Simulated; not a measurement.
BeS (F-43m), PBEsol with spin-orbit coupling, rigid bands: N_c = 1.99e19 cm⁻³ at 300 K and an electron conductivity mass of 0.368 mₑ.

**Question.** For 1e17 electrons per cm³ at 300 K, place the Fermi level, estimate the Seebeck coefficient of a parabolic band with constant τ, and give mobility and conductivity for τ = 5 fs.

**Answer.** The level lies k_BT ln(N_c/n) = 0.137 eV below the conduction-band minimum. S ≈ −(k_B/e)[ln(N_c/n) + 5/2] = -672 μV/K, against -668 μV/K from the full bands (mean over directions). μ = eτ/m = 23.9 cm²/(V·s) and σ = neμ = 0.383 S/cm. τ is assumed, not computed.

Band transport and this doping are assumed; polarons and phonon drag are left out.
